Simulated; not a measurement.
## TiC, response to strain

Consider TiC in the rock salt structure (space group Fm-3m, No. 225; a = 4.293 Å; relaxed with 0.1 eV smearing). Axes: x, y, z lie along the cube axes.

Strains are applied to the cell and any free atomic positions relax; under biaxial strain the out-of-plane vector relaxes too.

The values are results of PBEsol, PAW, 420 eV (without spin-orbit coupling), not measurements.

Candidates:
(a) biaxial strain −2.08 %, plane normal [111], relaxed out of plane
(b) biaxial strain +0.83 %, plane normal [111], relaxed out of plane
(c) biaxial strain −0.83 %, plane normal [111], relaxed out of plane
(d) biaxial strain −1.25 %, plane normal [111], relaxed out of plane

**Question.** Order them by out-of-plane strain, lowest first.

**Answer.** (b) biaxial strain +0.83 %, plane normal [111], relaxed out of plane (-0.51 %), (c) biaxial strain −0.83 %, plane normal [111], relaxed out of plane (+0.51 %), (d) biaxial strain −1.25 %, plane normal [111], relaxed out of plane (+0.76 %), (a) biaxial strain −2.08 %, plane normal [111], relaxed out of plane (+1.27 %)

No phonon test of stability was made. All final runs are without spin polarisation.
